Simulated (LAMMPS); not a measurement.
System: CdSe (zinc blende) with 50 % of Cd sites Hg, 4096 atoms, at 890 K and 0 GPa, heated as the crystal.

Method: classical MD, pair style sw, file CdTeZnSeHgS0.sw, run in LAMMPS.

### Question
Estimate the coordination number of Se by Cd, the most common Se-Hg-Se angle, the state found, the mean frequency of the velocity spectrum for this model.

### Answer
coordination number of Se by Cd: 2.00 (counted to 3.62 Å); most common Se-Hg-Se angle: in the 3° bin centred on 109.5° (mean of all 109°); state found: crystal; no diffusion seen in 30 ps; mean frequency of the velocity spectrum: 4.3 THz.

Caution: the random arrangement on this lattice is imposed, and need not be a phase that exists in equilibrium. Caution: a run this short can hold a crystal over, or a liquid under, the potential's melting point.
